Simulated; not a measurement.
Base system: InSb in the zinc blende structure (space group F-43m, No. 216; a = 6.5191 Å).

Structures relaxed with PBEsol (PAW, scalar-relativistic without spin-orbit coupling).

Base:

Simulated powder pattern, Cu Kα, λ = 1.54184 Å (kinematic, ideal powder, no thermal factors, no anomalous dispersion; the 10 strongest lines at most, above 2 %, up to 2θ = 90°):

```csv
2θ (°),I/Imax (%),hkl
23.64,100,(111)
39.08,80,(220)
46.18,49,(311)
56.46,13,(400)
62.06,20,(331)
70.81,27,(422)
75.83,15,(511)
83.97,8.4,(440)
88.79,15,(531)
```

Now apply this change: As replaces 25.0 % of the Sb, ordered in a cell of 8 atoms (starting symmetry I-42m) and fully relaxed.

Starting cell:

```xyz
8
Lattice="0.0000 -6.4166 0.0000 0.0000 0.0000 -6.4166 6.4166 3.2083 3.2083" Properties=species:S:1:pos:R:3 pbc="T T T"
Sb     4.8124    -1.6041    -1.6041
Sb     4.8124     1.6041     1.6041
As     1.6041    -1.6041    -4.8124
Sb     1.6041    -4.8124    -1.6041
In     0.0000     0.0000     0.0000
In     0.0000    -3.2083    -3.2083
In     3.2083    -3.2083     0.0000
In     3.2083     0.0000    -3.2083
```

Task: How do the reflections move or split?

Result: 
Simulated powder pattern, Cu Kα, λ = 1.54184 Å (kinematic, ideal powder, no thermal factors, no anomalous dispersion; the 10 strongest lines at most, above 2 %, up to 2θ = 90°):

```tsv
2θ (°)	I/Imax (%)	hkl
24.05	100	(112)
39.76	26	(220)
39.79	52	(204)
47.00	32	(312)
47.05	16	(116)
57.48	8.4	(400)
63.25	13	(316)
72.18	17	(424)
72.24	8.4	(228)
77.32	6.8	(512)
```

The indices refer to each structure's own conventional cell; one index is shown for lines that coincide. The space group is now I-42m (No. 121).

Each cell is one ordered arrangement of few atoms, which overstates ordering effects compared with a random alloy. Stability against distortions was not tested. All final runs are without spin polarisation.
